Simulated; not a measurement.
Cl on the 1x1 (111) surface of fluorite-type NiSi2 (cut with top plane Si), one in a 2x2 cell: adsorption energies (eV for each) against ½ Cl2(g) (plane waves, PAW). Structures relaxed with PBE; the other functionals are single points on them, with slab and gas at the same level. No dispersion, zero-point or thermal terms. Rows are starts at which the adsorbate stayed; left out, since it moved away, changed or didn't bind there, or the run didn't converge: over Si at depth 1.4 Å.

Host crystal: fluorite-type NiSi2, a metal or without a clear band gap (PBE).

Model: 37-atom slab, 7.6 Å thick at the start under the adsorbate (thin: gaps and levels are the slab's own), 4x4x1 mesh, Fermi-Dirac 0.1 eV, dipole correction, 16 atoms held, the rest relaxed; each run with such symmetry as its start has; no spin (magnetic order not tried), no spin-orbit, no U, no dispersion correction.

```json
[
 {"site": "top Si", "PBE": "-2.02", "RPBE": "-1.93", "r2SCAN": "-2.27"},
 {"site": "top Ni", "PBE": "-0.98", "RPBE": "-0.79", "r2SCAN": "-1.04"}
]
```

RPBE moves the energies by 0.14 eV on average against PBE and puts 'top Si' lowest, as PBE does. r2SCAN moves the energies by -0.15 eV on average against PBE and puts 'top Si' lowest, as PBE does.

The program is a first-principles code.
